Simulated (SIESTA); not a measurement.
**SIESTA run on SiSe2 (Ibam, 6 atoms in the cell): self-consistent single point**

Level of theory: GGA PBE, numerical atomic orbitals DZP, PseudoDojo PBE standard norm-conserving potentials (rewritten from UPF to PSML) (SIESTA).

This input was run:

```
# files in the folder: Si.psml Se.psml (PseudoDojo PBE standard)
SystemName  SiSe2
SystemLabel SiSe2

NumberOfAtoms                6
NumberOfSpecies              2
%block ChemicalSpeciesLabel
  1 14 Si
  2 34 Se
%endblock ChemicalSpeciesLabel
LatticeConstant              1.0 Ang
%block LatticeVectors
    -3.355977000    4.748780000    2.950811000
     3.355977000   -4.748780000    2.950811000
     3.355977000    4.748780000   -2.950811000
%endblock LatticeVectors
AtomicCoordinatesFormat      ScaledCartesian
%block AtomicCoordinatesAndAtomicSpecies
    -0.000000000    0.000000000    4.426216500  1
     0.000000000    0.000000000    1.475405500  1
     1.270371534   -1.200111682    2.950811000  2
     2.085605466    5.948891682    0.000000000  2
     1.270371534    1.200111682   -0.000000000  2
     2.085605466    3.548668318    2.950811000  2
%endblock AtomicCoordinatesAndAtomicSpecies

XC.functional                GGA
XC.authors                   PBE
PAO.BasisSize                DZP
PAO.EnergyShift              0.005 Ry
MeshCutoff                   400 Ry
%block kgrid.MonkhorstPack
    3   0   0  0.0
    0   3   0  0.0
    0   0   3  0.0
%endblock kgrid.MonkhorstPack
OccupationFunction           FD
ElectronicTemperature        10 K

MaxSCFIterations             150
SCF.Mixer.Method             Pulay
SCF.Mixer.Weight             0.25
SCF.Mixer.History            8
SCF.DM.Tolerance             1.0E-04
Diag.ParallelOverK           true
WriteForces                  true
```

Output (repeated stretches shortened):

```
reinit: Reading from file input.fdf

reinit: System Name: SiSe2
reinit: System Label: SiSe2

coor:   Atomic-coordinates input format  =     Cartesian coordinates
coor:                                          (in units of alat)

siesta: Atomic coordinates (Bohr) and species
siesta:     -0.00000   0.00000   8.36434  1        1
siesta:      0.00000   0.00000   2.78811  1        2
siesta:      2.40065  -2.26788   5.57622  2        3
siesta:      3.94122  11.24178   0.00000  2        4
siesta:      2.40065   2.26788  -0.00000  2        5
siesta:      3.94122   6.70601   5.57622  2        6

siesta: System type = bulk

initatomlists: Number of atoms, orbitals, and projectors:      6    98   108

siesta: ******************** Simulation parameters ****************************
redata: Spin configuration                          = none
redata: Time-Reversal Symmetry                      = T
redata: Number of Atomic Species                    =        2
redata: Mesh Cutoff                                 =   400.0000 Ry
redata: Net charge of the system                    =     0.0000 |e|
redata: Min. number of SCF Iter                     =        0
redata: Max. number of SCF Iter                     =      150
redata: SCF convergence failure will abort job
redata: SCF mix quantity                            = Hamiltonian
redata: Mix DM or H after convergence               =   F
redata: Recompute H after scf cycle                 =   F
redata: Mix DM in first SCF step                    =   T
redata: No kicks to SCF
redata: DM Mixing Weight for Kicks                  =     0.5000
redata: Require Harris convergence for SCF          =   F
redata: Harris energy tolerance for SCF             =     0.000100 eV
redata: Require DM convergence for SCF              =   T
redata: DM tolerance for SCF                        =     0.000100
redata: Require EDM convergence for SCF             =   F
redata: EDM tolerance for SCF                       =     0.001000 eV
redata: Require H convergence for SCF               =   T
redata: Hamiltonian tolerance for SCF               =     0.001000 eV
redata: Require (free) Energy convergence for SCF   =   F
redata: (free) Energy tolerance for SCF             =     0.000100 eV
redata: Using DFT-D3 dispersion                     =   F
redata: Using Saved Data (generic)                  =   F
redata: Method of Calculation                       = Diagonalization
redata: Electronic Temperature                      =    10.0000 K
redata: Number of TDED substeps                     =        3
redata: Dynamics option                             = Single-point calculation
redata: Save all siesta data in one NC              =   F
redata: ***********************************************************************

%block SCF.Mixers
  Pulay
%endblock SCF.Mixers

%block SCF.Mixer.Pulay
  # Mixing method
  method pulay
  variant stable

  # Mixing options
  weight 0.2500
  weight.linear 0.2500
  history 8
%endblock SCF.Mixer.Pulay

DM_history_depth set to one: no extrapolation allowed by default for geometry relaxation
Size of DM history Fstack: 1
Total number of electrons:    72.000000
Total ionic charge:    72.000000

* ProcessorY, Blocksize:    1  64

* Orbital distribution balance (max,min):    98    98

 Kpoints in:           18 . Kpoints trimmed:           14

siesta: k-grid: Number of k-points = 14
siesta: k-points from Monkhorst-Pack grid
siesta: k-cutoff (effective) =     8.852 Ang
siesta: k-point supercell and displacements
siesta: k-grid:     3     0     0      0.000
siesta: k-grid:     0     3     0      0.000
siesta: k-grid:     0     0     3      0.000

diag: Algorithm                                     = D&C
diag: Parallel over k                               =   F
diag: Use parallel 2D distribution                  =   F
diag: Parallel block-size                           = 64
diag: Parallel distribution                         =     1 x     1
diag: Used triangular part                          = Lower
diag: Absolute tolerance                            =  0.100E-15
diag: Orthogonalization factor                      =  0.100E-05
diag: Memory factor                                 =  1.0000

superc: Internal auxiliary supercell:     5 x     5 x     5  =     125
superc: Number of atoms, orbitals, and projectors:    750  12250  13500

                        Single-point calculation

superc: Internal auxiliary supercell:     5 x     5 x     5  =     125
superc: Number of atoms, orbitals, and projectors:    750  12250  13500

outcell: Unit cell vectors (Ang):
       -3.355977    4.748780    2.950811
        3.355977   -4.748780    2.950811
        3.355977    4.748780   -2.950811

outcell: Cell vector modules (Ang)   :    6.520796    6.520796    6.520796
outcell: Cell angles (23,13,12) (deg):    118.0509     86.5200    126.1886
outcell: Cell volume (Ang**3)        :    188.1059
new_DM -- step:     1
Initializing Density Matrix...

Attempting to read DM from file... Failed...
DM filled with atomic data:

InitMesh: MESH = 80 x 64 x 90 = 460800
InitMesh: Mesh cutoff (required, used) =   400.000   467.689 Ry

stepf: Fermi-Dirac step function

        iscf     Eharris(eV)        E_KS(eV)     FreeEng(eV)     dDmax    Ef(eV) dHmax(eV)
   scf:    1   -13418.498339   -13423.967953   -13423.967953  1.036924 -5.476292  1.940524
   scf:    2   -13424.682695   -13424.407540   -13424.407540  0.046857 -3.202364  0.561963
   scf:    3   -13424.467821   -13424.449794   -13424.449794  0.019358 -3.324632  0.364945
   scf:    4   -13424.458245   -13424.454598   -13424.454598  0.017774 -3.523877  0.024449
   scf:    5   -13424.454378   -13424.454647   -13424.454647  0.005812 -3.543167  0.034438
   scf:    6   -13424.454802   -13424.454812   -13424.454812  0.001407 -3.548312  0.007617
   scf:    7   -13424.454824   -13424.454822   -13424.454822  0.000315 -3.548211  0.000539
   scf:    8   -13424.454822   -13424.454822   -13424.454822  0.000009 -3.548377  0.000300

SCF Convergence by DM+H criterion
max |DM_out - DM_in|         :     0.0000087379
max |H_out - H_in|      (eV) :     0.0002997299
SCF cycle converged after 8 iterations

Using DM_out to compute the final energy and forces

siesta: E_KS(eV) =           -13424.4548

siesta: E_KS - E_eggbox =    -13424.4548

siesta: Atomic forces (eV/Ang):
     1   -0.000311    0.000209   -0.000675
     2    0.000311   -0.000209    0.000675
     3    0.687930   -0.597718   -0.000929
     4   -0.687930    0.597718    0.000929
     5    0.688941    0.598357    0.000614
     6   -0.688941   -0.598357   -0.000614
   Tot   -0.000000    0.000000    0.000000
   Max    0.688941
   Res    0.429882    sqrt( Sum f_i^2 / 3N )
   Max    0.688941    constrained

Stress tensor Voigt[x,y,z,yz,xz,xy] (kbar):      -23.47      -24.78      -39.11        0.34       -0.14        0.51
(Free)E + p*V (eV/cell)   -13421.0357
Target enthalpy (eV/cell)   -13424.4548

siesta: Program's energy decomposition (eV):
siesta: Ebs     =     -2438.405572
siesta: Eions   =     14265.974392
siesta: Ena     =       665.704450
siesta: Ekin    =      8636.388046
siesta: Enl     =     -5754.583222
siesta: Eso     =         0.000000
siesta: Edftu   =         0.000000
siesta: DEna    =        14.922389
siesta: DUscf   =         0.741408
siesta: DUext   =         0.000000
siesta: Ex      =     -2576.177591
siesta: Ec      =      -145.475911
siesta: Exc     =     -2721.653502
siesta: Eharris =    -13424.454822
siesta: Etot    =    -13424.454822
siesta: FreeEng =    -13424.454822

siesta: Atomic forces (eV/Ang):
siesta:      1   -0.000311    0.000209   -0.000675
siesta:      2    0.000311   -0.000209    0.000675
siesta:      3    0.687930   -0.597718   -0.000929
siesta:      4   -0.687930    0.597718    0.000929
siesta:      5    0.688941    0.598357    0.000614
siesta:      6   -0.688941   -0.598357   -0.000614
siesta: ----------------------------------------
siesta:    Tot   -0.000000    0.000000    0.000000

siesta: Stress tensor (static) (eV/Ang**3):
siesta:    -0.014647    0.000320   -0.000089
siesta:     0.000320   -0.015468    0.000215
siesta:    -0.000089    0.000215   -0.024413

siesta: Cell volume =        188.105897 Ang**3

siesta: Pressure (static):
siesta:                Solid            Molecule  Units
siesta:           0.00019797          0.00016441  Ry/Bohr**3
siesta:           0.01817637          0.01509514  eV/Ang**3
siesta:          29.12174933         24.18507428  kBar
```

The run converged in 8 iterations.

The starting cell comes from a database of computed structures (which also holds hypothetical and non-ambient phases and stackings), without a prior relaxation at this level. Its lattice was rescaled by a random factor within 2.5 % of one. Values carry the incompleteness of an atom-centred basis.
